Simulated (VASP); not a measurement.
**Ta: energy against strain**

Ta (bcc, Im-3m, 18.288 Å³/atom at rest, cube axes along x, y and z) under a strain ε along a cube axis (axis z), the other axes held. PBE in VASP (plane waves, PAW), 480 eV, 18×18×18 Γ-centred mesh, Methfessel-Paxton smearing 0.10 eV; the primitive cell holds one atom, so there are no internal positions to relax.

Here s stands for strain and y for E less E0.

| strain (%) | E less E0 (meV/atom) |
|---|---|
| -3.00 | ? |
| -1.50 | 3.68 |
| -1.00 | 1.68 |
| -0.50 | 0.44 |
| 0.00 | 0.00 |
| 0.50 | 0.35 |
| 1.00 | 1.48 |
| 1.50 | 3.35 |

Taking a parabola for y over the 7 complete rows: Least squares gives y = 0.008 - 0.1057·s + 1.5610·s². Residuals (row less fit): 0.001, 0.005, -0.011, -0.008, 0.005, 0.017, -0.012; standard error 0.013 (degrees of freedom: 4). Twice the quadratic coefficient over the volume, 2 × 1.5610 meV × 10⁴ × 0.1602 / 18.288 Å³, is the elastic constant C11 = 274 ± 1.0 GPa.

### Question
Estimate the missing y (s = -3.00); what did the run itself give?

### Answer
y = 0.008 - 0.1057 × (-3.0) + 1.5610 × (-3.0)² = 14.374 meV/atom. The calculation gives 14.12 meV/atom, 0.254 meV/atom below the prediction (1.8 % of the range of y in the table). The row lies outside the fitted rows, so this is an extrapolation. From the scatter of the fitted rows alone, a prediction at this place has a standard error of 0.049 meV/atom, so the miss is 5.2 times that.

One order more doesn't follow all runs of the series either. In a metal these values are sensitive to mesh and smearing; energies are taken to zero smearing, stresses follow the free energy. Rows are the converged runs of the series near zero and its far end; series whose fitted rows scatter by over a few per cent of the range, as at a crossing or softening among them, aren't shown in this form. Most that stay on the fit to the last digits aren't either.
